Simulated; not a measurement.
AlAs under load (space group I-4m2), the program with r2SCAN with spin-orbit coupling, rigid bands. Condition of this run: biaxial stress xx = yy = 1 GPa (compression positive) (the target of the relaxation). Band gap 1.65 eV, N_c = 1.21e19 cm⁻³ and N_v = 1.21e19 cm⁻³ at 300 K, conductivity masses along y (a = (0.00, 2.82, 2.86) Å; b = (2.82, 0.00, 2.86) Å; c = (2.82, 2.82, 0.00) Å) of 0.385 mₑ (electrons) and 0.548 mₑ (holes). Take k_BT = 0.02585 eV.

**Question.** A film of it is 2 nm thick, with its normal along the direction named. Estimate the confinement energies in an infinite well.

**Answer.** ħ²π²/(2m t²) = 0.376 eV·nm²/(m/mₑ × t²) gives 244 meV for electrons and 172 meV for holes, so the gap would widen to about 2.07 eV. Finite barriers and nonparabolic bands lower this, and with several valleys or bands the heaviest mass along the normal sets the lowest level, not this average.

**Question.** What thermal injection velocity √(2k_BT/πm) limits a ballistic channel along the direction named?

**Answer.** 8.67e6 cm/s for electrons and 7.27e6 cm/s for holes, a ratio of √(m_h/m_e) = 1.19, for dilute carriers.

**Question.** What built-in voltage has an abrupt junction with N_A = 1e16 and N_D = 1e18 cm⁻³, all dopants ionised?

**Answer.** V_bi = E_g/e − (k_BT/e) ln(N_c N_v/(N_A N_D)) = 1.65 − 0.02585 × 9.59 = 1.40 V, for the computed gap.

Rigid bands with the computed gap; masses take one relaxation time for all states.
